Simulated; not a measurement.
Start of a relaxation of bcc Nb (1 1 1) on antifluorite Mg2Si (1 1 1) (film strained to the substrate, started from cuts of the bulks and a machine-learned relaxation; slabs Mg8Si4 and Nb10, which can lie off the formulas), prepared with a machine-learned potential:

```
CELL_PARAMETERS angstrom
      4.49948     0.00000    -0.02568
     -2.24974     3.89666     0.01685
     -0.15328     0.02861    25.34984
ATOMIC_POSITIONS crystal
  Mg 0.68857 0.26778 0.03808
  Mg 0.34769 0.62001 0.10460
  Mg 0.00411 0.98029 0.17677
  Mg 0.66940 0.32318 0.24969
  Mg 0.34133 0.65624 0.32472
  Mg 0.01852 0.97741 0.39765
  Mg 0.70099 0.28108 0.47075
  Mg 0.37902 0.59241 0.53842
  Si 0.01690 0.94502 0.06801
  Si 0.33673 0.65164 0.21488
  Si 0.67818 0.31715 0.36027
  Si 0.03879 0.93779 0.50689
  Nb 0.38708 0.54736 0.65357
  Nb 0.05039 0.89026 0.60996
  Nb 0.05951 0.87569 0.72699
  Nb 0.72301 0.21177 0.68473
  Nb 0.73172 0.20658 0.80782
  Nb 0.39608 0.54054 0.76901
  Nb 0.40090 0.54185 0.89214
  Nb 0.06651 0.87381 0.84966
  Nb 0.06355 0.88533 0.96614
  Nb 0.73435 0.21016 0.92318
```

These are PBE (plane waves to 420 eV, PAW) values and carry that method's errors. Scalar-relativistic, without spin–orbit coupling; the runs are not spin-polarised. Its k-point mesh 8×8×1, Fermi–Dirac width 0.05 eV.

Held fixed: cell quantities a, b, gamma; free forces relaxed under 0.04 eV/Å.

Question: What does it relax into, and how much energy is released?

Answer: The energy falls by 0.338 eV, and the atoms settle almost exactly onto threefold axes, so the end is nearly trigonal. Small leftover displacements make its space group P1 at a tight tolerance.

```
CELL_PARAMETERS angstrom
      4.49955    -0.00001     0.00030
     -2.24979     3.89667    -0.00034
     -0.00571     0.00108    25.56578
ATOMIC_POSITIONS crystal
  Mg 0.70437 0.25782 0.03697
  Mg 0.37118 0.59113 0.10830
  Mg 0.03776 0.92477 0.17941
  Mg 0.70440 0.25807 0.25192
  Mg 0.37100 0.59145 0.32391
  Mg 0.03761 0.92482 0.39641
  Mg 0.70438 0.25783 0.46752
  Mg 0.37110 0.59120 0.53884
  Si 0.03783 0.92448 0.07113
  Si 0.37116 0.59134 0.21604
  Si 0.70431 0.25805 0.35980
  Si 0.03771 0.92452 0.50468
  Nb 0.37135 0.59059 0.65349
  Nb 0.03787 0.92461 0.61094
  Nb 0.03852 0.92333 0.72837
  Nb 0.70501 0.25722 0.68602
  Nb 0.70513 0.25677 0.80684
  Nb 0.37222 0.59000 0.76895
  Nb 0.37075 0.59072 0.88977
  Nb 0.03844 0.92319 0.84744
  Nb 0.03735 0.92463 0.96487
  Nb 0.70387 0.25678 0.92232
```
